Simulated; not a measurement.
The reference is Sn in the diamond structure (space group Fd-3m, No. 227; a = 6.6554 Å; relaxed with 0.1 eV smearing). Axes: x, y, z lie along the cube axes.

Computed with PBE (PAW; 420 eV plane waves; without spin-orbit coupling).

For the base:

- Shortest interatomic distance: 2.882 Å
- Band gap: zero

One thing is altered: uniaxial strain ε_zz = −2.32 %, all other strain components held at zero; the atoms relax in the strained cell.

Q: Estimate the effect on the shortest interatomic distance.

A: The shortest interatomic distance drops by 0.022 Å, from 2.882 Å to 2.860 Å.

Q: How does this affect the stress?

A: The stress (xx, yy, zz, yz, xz, xy; compression positive) is (0.7, 0.7, 1.3, 0.0, 0.0, 0.0) GPa.

Q: Predict the new band gap.

A: The band gap is still zero.

Q: Predict the new energy relative to the base.

A: The energy grows by 3.5 meV/atom.

Whether these cells are dynamically stable was not tested.
